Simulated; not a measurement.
The starting structures come from a database of crystals and need not be the phases stable at ambient conditions.

 Where the default PAW files enter, the runs use the earlier of the program's two default sets.

By LDA and PBEsol, the system below comes out a metal.

```xyz
1
Lattice="3.5350 0.0000 0.0000 0.0000 3.5350 0.0000 1.7675 -1.7675 1.7675" Properties=species:S:1:pos:R:3 pbc="T T T"
Hf     0.0000     0.0000     0.0000
```

Space group of this cell: Im-3m, bcc (W type). The cell is taken as given; by PBEsol its mean pressure is -3.8 GPa.

G/A is the ballistic conductance per area of the perfect crystal, without scattering. The current runs along the normal of the first two printed vectors, the (001) plane. All runs by the program, plane waves and PAW, without spin-orbit coupling; the base is PBEsol.

```csv
run,mean pressure (GPa),"G/A, both spins (10¹⁵ S/m²)"
base,-3.8,1.45
all lengths scaled by 0.98,2.5,1.53
all lengths scaled by 1.02,-8.8,1.38
lda in place of pbesol,-7.9,…
"lengths across the current scaled by 0.98, ions clamped",0.3,1.45
"lengths across the current scaled by 1.02, ions clamped",-7.2,…
"lengths along the current scaled by 0.97, ions clamped",-0.7,1.56
"lengths along the current scaled by 1.03, ions clamped",-6.4,…
```

**Question.** What belongs in the gaps?

**Answer.** 
- lda in place of pbesol, G/A, both spins (10¹⁵ S/m²): 1.46
- lengths across the current scaled by 1.02, ions clamped, G/A, both spins (10¹⁵ S/m²): 1.46
- lengths along the current scaled by 1.03, ions clamped, G/A, both spins (10¹⁵ S/m²): 1.36
